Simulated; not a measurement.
Cost and result by functional for the adsorption energy of Cl on the 1x1 (10-10) surface of wurtzite ZnO (cut with top plane O + Zn), one in a 2x1 cell, started at the site 'over O at depth 0.9 Å', in the program (plane waves, PAW). Single points on the PBE structure, on one kind of machine; costs are rough ratios of the slab run's core time (references not counted) to the cheapest single point. r2SCAN's cost holds its higher cutoff (500 against 420 eV). Differences are taken against r2SCAN for comparison alone: no measured value is at hand, so the table doesn't rank accuracy. The points keep PBE's geometry, so the relaxation of a polaron and the settling of charge on one site are left out.

Host crystal: wurtzite ZnO, with a band gap (PBE, scalar-relativistic without spin-orbit coupling).

Slab: 33 atoms, 9.4 Å thick at the start under the adsorbate (thin: gaps and levels are the slab's own); k 3x4x1, smearing 0.01 eV, dipole-corrected; 16 atoms held, the rest relaxed; start symmetry kept, larger cells not searched; spin-polarised, ending with about 0.7 μB a cell, a value that depends on the mesh; orders that need a larger cell were not tried, no spin-orbit, no U, no dispersion correction. The slab shows no gap over 0.04 eV on its mesh. At the end it is bonded to 2 Zn. In PBE it is, or lies within 0.03 eV of, the lowest of the starts that converged. These notes are the PBE run's. r2SCAN: The program's check for a lower electronic state was not made. Adsorption energies are against ½ Cl2(g). A negative adsorption energy means that the adsorbate is more stable on the surface than in its reference.

```json
[
 {"functional": "RPBE", "relative cost": "1", "adsorption energy (eV)": "-0.26", "less r2SCAN (eV)": "0.22"},
 {"functional": "r2SCAN", "relative cost": "2", "adsorption energy (eV)": "-0.48", "less r2SCAN (eV)": "0.00"},
 {"functional": "PBE (the relaxed run's value)", "relative cost": "–", "adsorption energy (eV)": "-0.35", "less r2SCAN (eV)": "0.13"}
]
```

The values span 0.22 eV, while the single points' costs differ by a factor of roughly 2. Differences are of unrounded values.

The program is an electronic-structure code.
